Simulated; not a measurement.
## Worked sum: energy of one form of As over another

We look at the energy of one form of As over another. The value is E(A) − E(B), in meV per atom.

A: As (F-43m), 4 atoms in the cell; this is a structure built by hand that this text hasn't matched to a measured one.
```xyz
4
Lattice="0.0000 4.1372 4.1372 4.1372 0.0000 4.1372 4.1372 4.1372 0.0000" Properties=species:S:1:pos:R:3 pbc="T T T"
As     0.8701     0.8701     0.8701
As     3.2671     0.8701     3.2671
As     3.2671     3.2671     0.8701
As     0.8701     3.2671     3.2671
```

B: As (R-3m), 2 atoms in the cell.
```yaml
crystal:
  lattice:
    - [-1.89188, 3.27682, 0.00000]
    - [-3.78375, 0.00000, 0.00000]
    - [-1.89188, 1.09227, 3.36787]
  atoms:
    - { symbol: As, position: [0.76968, 0.76968, 0.69096] }
    - { symbol: As, position: [0.23032, 0.23032, 0.30904] }
```

The program with PAW potentials; structures come from PBE+D3(BJ) relaxations, nuclei static, no net charge. The program runs with its default PAW set. Other levels take these structures, unless marked own geometry. The lattices are those relaxed with PBE+D3(BJ), so at other levels the solids can be strained, which adds to the spread. A dispersion term (D3(BJ), or D4 for r2SCAN) was computed beside these levels and is taken off wherever the name lacks it. No phonons were computed, so the higher form may be unstable once its symmetry is let go.

Total energies of the cells in eV, at zero smearing width. They compare only within one column; the weights balance every element.

| cell | atoms | weight | PBE | r2SCAN+D4 (own geometry) |
|---|---|---|---|---|
| A: As (F-43m) | 4 | +1 | -19423.86200 | -19457.89616 |
| B: As (R-3m) | 2 | −2 | -9712.24168 | -9729.44074 |

PBE: (-19423.86200) − 2 × (-9712.24168) = 0.621 eV; dividing by 4 atoms gives 155 meV/atom.

r2SCAN+D4 (own geometry): (-19457.89616) − 2 × (-9729.44074) = 0.985 eV; dividing by 4 atoms gives 246 meV/atom.

What follows from the PBE value: Against the thermal energy at 300 K, k_BT = 25.9 meV, the difference of 155.3 meV per atom is 6.0 k_BT. To turn the order at 1000 K, where k_BT = 86.2 meV, the higher one would need 1.8 k_B per atom more entropy.
